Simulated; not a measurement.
Starting geometry of a relaxation of a model of amorphous B43N43 on fcc Cu (111), as a machine-learned potential (CHGNet) left it. It is a model cell: composition and starting density were chosen by hand. The film isn't amorphous throughout: a flat, ordered honeycomb sheet of BN faces the Cu on one side, and the rest of the film is disordered.

```
Cu48B43N43
1.0
    7.70039     0.00000     0.00000
    0.00000     8.89165     0.00000
    0.00000     0.00000    20.41353
Cu B N
48 43 43
Direct
  0.99195   0.19436   0.01823
  0.15689   0.43794   0.01682
  0.98951   0.69217   0.02093
  0.15507   0.94846   0.01892
  0.32602   0.19396   0.01726
  0.48815   0.44216   0.01764
  0.31936   0.69099   0.01393
  0.49147   0.94079   0.01878
  0.65894   0.19117   0.01459
  0.82568   0.44060   0.01500
  0.65212   0.68959   0.01925
  0.82032   0.94059   0.02049
  0.15682   0.10909   0.11740
  0.98866   0.35916   0.11691
  0.15684   0.60679   0.11737
  0.98992   0.85920   0.11859
  0.49154   0.10894   0.11601
  0.32226   0.35761   0.11715
  0.48551   0.60830   0.11690
  0.32135   0.85778   0.11641
  0.82193   0.10939   0.11712
  0.65632   0.35774   0.11484
  0.82133   0.60659   0.11706
  0.65507   0.85692   0.11852
  0.98892   0.02598   0.21843
  0.15538   0.27539   0.21819
  0.98922   0.52535   0.21808
  0.15686   0.77503   0.21823
  0.32317   0.02494   0.21746
  0.48995   0.27448   0.21725
  0.32242   0.52446   0.21840
  0.48854   0.77470   0.21824
  0.65609   0.02505   0.21828
  0.82187   0.27566   0.21760
  0.65519   0.52451   0.21735
  0.82281   0.77458   0.21851
  0.98857   0.19270   0.31740
  0.15578   0.44182   0.31743
  0.98986   0.69210   0.31715
  0.15625   0.94274   0.31707
  0.32284   0.19195   0.31664
  0.48968   0.44135   0.31680
  0.32291   0.69168   0.31749
  0.48908   0.94209   0.31723
  0.65576   0.19244   0.31711
  0.82239   0.44219   0.31675
  0.65599   0.69146   0.31702
  0.82269   0.94203   0.31755
  0.90151   0.24891   0.87848
  0.38400   0.82148   0.47715
  0.56468   0.21612   0.88229
  0.80742   0.02968   0.87720
  0.63028   0.61119   0.73084
  0.08248   0.51831   0.88702
  0.12337   0.78963   0.93886
  0.21720   0.07203   0.47912
  0.88412   0.07209   0.47857
  0.21663   0.57216   0.47302
  0.71715   0.32199   0.47755
  0.76535   0.85961   0.74194
  0.09014   0.81127   0.74222
  0.24043   0.02141   0.69272
  0.43881   0.13966   0.62577
  0.31366   0.69146   0.84686
  0.22214   0.59059   0.74175
  0.93955   0.29672   0.67037
  0.35913   0.39962   0.84194
  0.61060   0.77472   0.88408
  0.13429   0.53061   0.63650
  0.05058   0.82212   0.47433
  0.10944   0.34188   0.76856
  0.84111   0.72073   0.89272
  0.60348   0.37667   0.65042
  0.21262   0.78967   0.63064
  0.38402   0.32211   0.47770
  0.24826   0.28440   0.63252
  0.91257   0.11700   0.76597
  0.88343   0.57179   0.47344
  0.35356   0.95395   0.89221
  0.57440   0.86806   0.61882
  0.66680   0.49622   0.84522
  0.44247   0.62100   0.64795
  0.05028   0.32211   0.47779
  0.55071   0.07190   0.47835
  0.71735   0.82171   0.47926
  0.55014   0.57172   0.47530
  0.34565   0.13594   0.80324
  0.71397   0.10468   0.67109
  0.89476   0.73875   0.60770
  0.90667   0.59108   0.76891
  0.41675   0.85397   0.75830
  0.35365   0.01851   0.75260
  0.21687   0.90510   0.47827
  0.07263   0.67672   0.60970
  0.57630   0.03356   0.63225
  0.59123   0.78134   0.74454
  0.60236   0.54086   0.66569
  0.18659   0.92955   0.92033
  0.97685   0.38829   0.89295
  0.73650   0.52261   0.77832
  0.05047   0.15548   0.48019
  0.42716   0.10135   0.86740
  0.71742   0.15540   0.47939
  0.74364   0.80191   0.60661
  0.68727   0.62585   0.88832
  0.25157   0.11865   0.63618
  0.75346   0.26931   0.65663
  0.76474   0.87553   0.88783
  0.38330   0.65483   0.47466
  0.40864   0.76948   0.61813
  0.21703   0.40560   0.47706
  0.79606   0.02118   0.72700
  0.27210   0.29298   0.79840
  0.54066   0.37136   0.85940
  0.88391   0.40550   0.47732
  0.28751   0.55621   0.67845
  0.14370   0.88699   0.68317
  0.99874   0.23847   0.73294
  0.88497   0.90582   0.47696
  0.55003   0.90544   0.47842
  0.38389   0.15534   0.47954
  0.43436   0.80604   0.87410
  0.08388   0.37274   0.62920
  0.73426   0.17203   0.90712
  0.26022   0.74264   0.77592
  0.55038   0.40536   0.47721
  0.91706   0.75771   0.75687
  0.93693   0.10783   0.83673
  0.07042   0.50909   0.76381
  0.04992   0.65533   0.47028
  0.01712   0.67785   0.90072
  0.27261   0.53759   0.86791
  0.71698   0.65428   0.47509
  0.44265   0.30405   0.62779
```

These are PBE, scalar-relativistic without spin-orbit coupling (plane waves to 420 eV, PAW) values and carry that method's errors. Sampling: a 2×2×1 Γ-centred mesh; Fermi-Dirac width 0.1 eV; no spin polarisation. The cell may change along c alone.

Cut-offs for bonds: Cu-Cu 2.90 Å, Cu-B 2.38 Å, Cu-N 2.44 Å, B-B 1.97 Å, B-N 1.86 Å, N-N 1.70 Å. Two cations that share two anions don't count as bonded, nor two that share one unless they lie closer than Cu-Cu 2.82 Å, Cu-B 2.31 Å, B-B 1.80 Å.

**Question.** What does the relaxation do?

**Answer.** The energy falls by 25 meV/atom in 27 steps, and the largest force component goes from 1.19 to 0.016 eV/Å. The run converged. The volume changes by +10.8 %, to 1548.3 Å³ (the energy change holds a step of up to some meV/atom where a fresh plane-wave basis is taken at the new cell). No dispersion correction was used, and PBE alone misses the van der Waals attraction that holds a flat BN sheet to Cu and to its other neighbours, so the expansion along c is likely too large and no guide to the real spacing. Stress components of up to 8.0 GPa stay, in the plane, where the cell was held fixed. Mean coordination at one set of cut-offs (metal atoms count anions alone where O, N, F or Cl are present; crystal and film together): Cu 0.04 to 0.04, B 3.02 to 3.02, N 3.00 to 3.05.

**Question.** Which 12 atoms move most, and how (Å, apart from the cell's own change and a common shift)?

**Answer.** 
```
atom     dx     dy     dz
----  -----  -----  -----
N106   0.14  -0.09   0.70
B91    0.07  -0.17   0.62
N123   0.07  -0.13   0.62
N101  -0.41   0.30  -0.39
B85   -0.41   0.31  -0.38
B76    0.08  -0.12   0.62
N103  -0.41   0.30  -0.37
N121  -0.41   0.30  -0.37
B56   -0.41   0.30  -0.36
B57   -0.41   0.30  -0.36
B84   -0.41   0.30  -0.35
N93   -0.41   0.30  -0.34
```
